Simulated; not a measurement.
The parent structure is BaTiO₃ (space group P4mm, No. 99; a = 3.955 Å, c = 4.044 Å). Axes: x, y, z lie along a, b, c of the conventional cell.

Structures relaxed with PBEsol, PAW, 420 eV (no spin-orbit coupling).

Base:

Simulated powder pattern, Cu Kα, λ = 1.54184 Å (kinematic, ideal powder, no thermal factors, no anomalous dispersion; the 14 strongest lines at most, above 2 %, up to 2θ = 90°):

```json
[
 {"2θ (°)": "21.98", "I/Imax (%)": "9.8", "hkl": "(001)"},
 {"2θ (°)": "22.48", "I/Imax (%)": "18", "hkl": "(100)"},
 {"2θ (°)": "31.64", "I/Imax (%)": "100", "hkl": "(101)"},
 {"2θ (°)": "32.00", "I/Imax (%)": "48", "hkl": "(110)"},
 {"2θ (°)": "39.16", "I/Imax (%)": "37", "hkl": "(111)"},
 {"2θ (°)": "44.82", "I/Imax (%)": "17", "hkl": "(002)"},
 {"2θ (°)": "45.88", "I/Imax (%)": "33", "hkl": "(200)"},
 {"2θ (°)": "56.13", "I/Imax (%)": "19", "hkl": "(112)"},
 {"2θ (°)": "56.81", "I/Imax (%)": "37", "hkl": "(211)"},
 {"2θ (°)": "66.08", "I/Imax (%)": "20", "hkl": "(202)"},
 {"2θ (°)": "66.91", "I/Imax (%)": "9.7", "hkl": "(220)"},
 {"2θ (°)": "74.34", "I/Imax (%)": "8.5", "hkl": "(103)"},
 {"2θ (°)": "80.35", "I/Imax (%)": "8.0", "hkl": "(311)"},
 {"2θ (°)": "84.17", "I/Imax (%)": "9.8", "hkl": "(222)"}
]
```

After one change:

Simulated powder pattern, Cu Kα, λ = 1.54184 Å (kinematic, ideal powder, no thermal factors, no anomalous dispersion; the 14 strongest lines at most, above 2 %, up to 2θ = 90°):

```tsv
2θ (°)	I/Imax (%)
21.27	10
22.95	17
31.49	100
32.68	45
39.33	36
43.33	19
46.90	30
55.31	20
57.59	35
65.75	19
68.49	8.8
72.08	9.4
81.94	7.5
84.60	9.3
```

Which of these changes matches the shifts?
A) isotropic strain −3.56 %
B) tensor shear ε_yz = −2.49 %
C) strain tensor (xx, yy, zz, yz, xz, xy) = (−0.49, −1.67, −1.70, −1.49, −2.47, +1.41) %
D) biaxial strain −2.04 %, plane normal [001], relaxed out of plane

D, biaxial strain −2.04 %, plane normal [001], relaxed out of plane. Its volume per atom is 12.54 Å³ against 12.65 Å³, and its space group is P4mm (No. 99).

No phonon test of stability was made. All final runs are without spin polarisation.
